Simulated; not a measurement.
Input and output of a zone-centre phonon calculation for AlInSb2 (P-4m2, 4 atoms in the cell).

Method of the run: LDA (PW92), default PAW files made with PBE (plane waves).

```xyz
4
Lattice="4.4927 0.0000 0.0000 0.0000 4.4927 0.0000 0.0000 0.0000 6.3298" Properties=species:S:1:pos:R:3 pbc="T T T"
Al     0.0000     0.0000     0.0000
In     2.2463     2.2463     3.1649
Sb     0.0000     2.2463     1.4772
Sb     2.2463     0.0000     4.8526
```

Reference input (self-consistent single point, DFT, LDA (PW92), plane waves, default PAW files made with PBE): basis.ecutwfc = 420 eV; kpoints.mp_grid.grid = 6 6 4; hamiltonian.xc = lda; hamiltonian.pseudopotentials = {kind: paw} (the program's default PAW files); scf.occupations.method = fermi_dirac; scf.occupations.width = 0.01 eV. This run's input differs from it in these lines:

Input:
```diff
@@ -13,3 +13,3 @@
 kpoints:
-  mp_grid: { grid: [6, 6, 4] }
+  mp_grid: { grid: [5, 5, 4] }
 hamiltonian:
@@ -18,7 +18,7 @@
 scf:
-  occupations: { method: fermi_dirac, width: 0.01 }
-output:
-  forces: true
-  eigenvalues: true
-  stress: true
+  occupations: { method: fixed }
+phonons:
+  method: dfpt
+  dielectric: true
+  rigid_motions: translations
```

Output, abridged:

```
SCF iter   1: F=—  HF=-18642.082184 eV  |F-HF|=—  |Δ(HF+E_count)|=         —  Δρ=6.10e-3  dr2=2.96e-2  ethr=1.77e-3  ⟨swp⟩=5.0  Hψ=5723  notcnv=0  defer=148
all-band conjugate gradients solve this SCF's bands
preconditioner: auto → Resta (q_TF=auto, 2.301 Å⁻¹)
SCF iter   2: F=—  HF=-18642.072634 eV  |F-HF|=—  |Δ(HF+E_count)|=   9.55e-3  Δρ=2.83e-3  dr2=6.40e-3  ethr=6.44e-5  ⟨swp⟩=2.9  Hψ=2697  notcnv=0  defer=153
   [... lines left out ...]
SCF iter   6: F=—  HF=-18642.071349 eV  |F-HF|=—  |Δ(HF+E_count)|=   3.04e-6  Δρ=1.30e-5  dr2=2.43e-7  ethr=7.55e-9  ⟨swp⟩=2.0  Hψ=1787  notcnv=0  defer=69
SCF iter   7: F=—  HF=-18642.071349 eV  |F-HF|=—  |Δ(HF+E_count)|=   3.94e-8  Δρ=3.38e-6  dr2=2.60e-8  ethr=5.29e-10  ⟨swp⟩=2.0  Hψ=2550  notcnv=0  defer=69
SCF iter   8: F=—  HF=-18642.071349 eV  |F-HF|=—  |Δ(HF+E_count)|=  9.75e-10  Δρ=9.31e-7  dr2=1.14e-9  ethr=5.66e-11  ⟨swp⟩=3.0  Hψ=2550  notcnv=0  defer=69
SCF iter   9: F=-18642.071349 eV  HF=-18642.071349 eV  |F-HF|=1.82e-11  |Δ(HF+E_count)|=  3.27e-11  Δρ=2.25e-7  dr2=8.34e-11  ethr=1.00e-12  ⟨swp⟩=14.0  Hψ=10110  notcnv=0
SCF 1 converged in 9 iterations: F = -18642.071349 eV  dr2 = 8.34e-11
DFPT response loops at Γ: preconditioner auto → Resta (q_TF=auto, 2.301 Å⁻¹)  ε∞=13.9 (no band partly filled) …
── the response to a field inside a basis, on 14×14×10 k-points: an SCF that follows is theirs, and a resumed run solves both again ──
Crystal: 4 atoms, lattice volume = 127.760 Å³
Bands: 24, of which v1, the nominal top of the filled ones, is band 23 counted from 1 (22 counted from 0)
k-points: 140
Initial density: handed on by an earlier stage of this run
Initial wavefunctions: pseudopotential atomic-orbital guess (no wavefunctions were taken with the density)
Eigensolver: Dense (140 Hₖ)
   [... lines left out ...]
WARN: field response: inside a basis, on 14×14×10 points, no mesh in reach settles it …
WARN: field response: ε∞ stands inside a basis, on 14×14×10 points …
Free energy (F): -18642.071349 eV
Fermi energy:    6.402645 eV
   [... lines left out ...]
        141.13      1             0.0000
   [... 6 lines left out ...]
  optical modes at Γ + LO–TO along q̂ = [0.0000, 0.0000, 1.0000]:
      ω (cm⁻¹)  modes    IR ((D/Å)²/amu)
         51.65      2             0.0926
        141.13      1             0.0000
        169.85      2             2.3319
        172.68      1             1.6504
        285.73      2             9.4343
        306.80      1             3.2696
```

The run's two SCF cycles (the ground state, then the one on the denser mesh of the field response) took 14 iterations in all.

Summary of the result:
* **Free energy E − TS (on the zero of these files)**: -18642.0713 eV
* **Top of the valence band (on the code's own zero)**: 6.40 eV
* **Gap on the k-point mesh**: 0.31 eV
* **Zone-centre frequencies (cm⁻¹; negative means imaginary)**: 0, 0, 0, 52, 52, 141, 167, 170, 170, 286, 286, 301
* **ε∞ (xx, yy, zz; solved on 14×14×10 k-points and not converged there, with an estimated error of about 0.8)**: 15.8, 15.8, 15.1
* **Born charges (mean of the diagonal, e; also on 14×14×10 k-points, with an estimated error of about 0.4 e)**: Al 1.87, In 2.22, Sb -2.04, Sb -2.04

The starting cell comes from a database of computed structures (which also holds hypothetical and non-ambient phases and stackings), without a prior relaxation at this level. Its lattice was rescaled by up to half a per cent. Spin-orbit coupling is off. The frequencies listed for the zone centre hold no LO-TO term.

Cost on one core of a shared machine: roughly 6 min.
